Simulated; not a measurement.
Nb2O5 (C2/m), r2SCAN, rigid bands. Condition of this run: functional r2SCAN on the same cell. Band gap 2.64 eV, N_c = 1.67e19 cm⁻³ and N_v = 2.38e20 cm⁻³ at 300 K, conductivity masses along y (a = (6.43, -1.91, 0.01) Å; b = (6.43, 1.91, 0.01) Å; c = (-0.05, 0.00, 3.96) Å) of 0.502 mₑ (electrons) and 4.25 mₑ (holes). Take k_BT = 0.02585 eV.

Problem. What thermal injection velocity √(2k_BT/πm) limits a ballistic channel along the direction named?

Solution. 7.59e6 cm/s for electrons and 2.61e6 cm/s for holes, a ratio of √(m_h/m_e) = 2.91, for dilute carriers.

Problem. Find the intrinsic carrier density and the intrinsic Fermi level.

Solution. n_i = √(N_c N_v) exp(−E_g/2k_BT) = 6.30e19 × exp(−51.06) = 4.2e-3 cm⁻³. The level lies (k_BT/2) ln(N_v/N_c) = 34 meV from mid-gap (positive towards the conduction band). Each 0.1 eV added to the gap lowers n_i by a factor of 6.9.

Problem. A film of it is 2 nm thick, with its normal along the direction named. Estimate the confinement energies in an infinite well.

Solution. ħ²π²/(2m t²) = 0.376 eV·nm²/(m/mₑ × t²) gives 187 meV for electrons and 22.1 meV for holes, so the gap would widen to about 2.85 eV. Finite barriers and nonparabolic bands lower this, and with several valleys or bands the heaviest mass along the normal sets the lowest level, not this average.

Rigid bands with the computed gap; masses take one relaxation time for all states. Spin-orbit coupling is left out; where it splits the top of the valence band, N_v and the p-type Seebeck coefficient come out somewhat high without it. Geometry: cell and atoms relaxed with PBEsol.

Computed structure with no diffraction record at hand here (it may be known, metastable or hypothetical): Nb2O5 (C2/m).
